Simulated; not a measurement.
**A computed series for CsPbBr3: response to strain**

Take CsPbBr3 in the cubic perovskite structure (space group Pm-3m, No. 221; a = 6.003 Å) as the base. Axes: x, y, z lie along the cube axes.

Strains are applied to the cell and any free atomic positions relax; under biaxial strain the out-of-plane vector relaxes too.

Computed with PBE, spin-orbit coupling left out.

```tsv
biaxial strain, plane normal [111], relaxed out of plane (%)	out-of-plane strain (%)
0	0.00
0.5	?
1	-1.28
1.5	-1.91
2	-2.54
2.5	-3.10
```

**Question.** Fit ε⊥ = −νε + γε² (strains in %) to the rows shown and predict the withheld row.

**Answer.** Least squares on the printed values gives ν = 1.32 (the biaxial Poisson response) and γ = 0.031 (largest residual 0.02 %); this predicts -0.65 %, and the run gives -0.64 %, in agreement.

No phonon test of stability was made. Many cubic perovskites are stable only at high temperature; tilts and polar distortions were not tested. This is not the structure that CsPbBr3 has at room temperature and ambient pressure.
